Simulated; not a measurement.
We consider CsCl-type MnPd, described by r²SCAN (PAW).

Numerical settings: plane-wave cutoff 560 eV, 18×18×18 k mesh, Fermi–Dirac smearing 0.05 eV, spin-polarised start, scalar-relativistic PAW data made under PBE.

Cell (relaxed at this level):

```xyz
2
Lattice="3.1143 0.0000 0.0000 0.0000 3.1143 0.0000 0.0000 0.0000 3.1143" Properties=species:S:1:pos:R:3 pbc="T T T"
Mn     0.0000     0.0000     0.0000
Pd     1.5571     1.5571     1.5571
```

### Question
Predict the bulk modulus.

### Answer

- bulk modulus: 140 GPa

The run finds no gap.

Note: the magnetic order was assumed, not searched for or taken from measurement; the bulk modulus is −V dP/dV from two relaxed cells at ±2 % in volume; the relaxation could not lower the start's symmetry, so the cell can be a saddle point above a distorted one.

Computed values are for the static lattice.

The program is a quantum-chemistry and plane-wave code.
